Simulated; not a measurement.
**Step by step: formation energy of TaRu (P4/mmm) from the elements**

Consider the formation energy of TaRu (P4/mmm) from the elements. Reaction: Ru (hcp) + Ta (bcc) → TaRu (P4/mmm). Negative: the products are lower in energy. The value is per atom of the solid.

TaRu (P4/mmm), 2 atoms in the cell; this is a cell whose start was taken from, or built on, an entry of a structure database, and that this text hasn't matched to a measured one; spin state with PBE: run without spin. Conventional cell: a = 3.057 Å, b = 3.057 Å, c = 3.422 Å, α = 90.00°, β = 90.00°, γ = 90.00°.

The program with PAW potentials; structures come from PBE relaxations, nuclei static, no net charge. The program runs with its PAW set soft_1. A dispersion term (D3(BJ), or D4 for r2SCAN) was computed beside these levels and is taken off wherever the name lacks it. Spin-orbit coupling is left out.

Total energies of the cells in eV, at zero smearing width. They compare only within one column; the weights balance every element.

```
cell           atoms  weight           PBE
-------------  -----  ------  ------------
TaRu (P4/mmm)      2      +2  -15812.58834
Ru (hcp)           2      −1  -11757.46714
Ta (bcc)           1      −2   -9933.23296
```

PBE: 2 × (-15812.58834) − (-11757.46714) − 2 × (-9933.23296) = -1.244 eV; dividing by 4 atoms gives -0.31 eV/atom.

What follows from the PBE value: A formula unit of TaRu has 2 atoms, so it forms with -0.3109 × 2 = -0.622 eV, or -60.0 kJ/mol at 96.485 kJ/mol per eV.
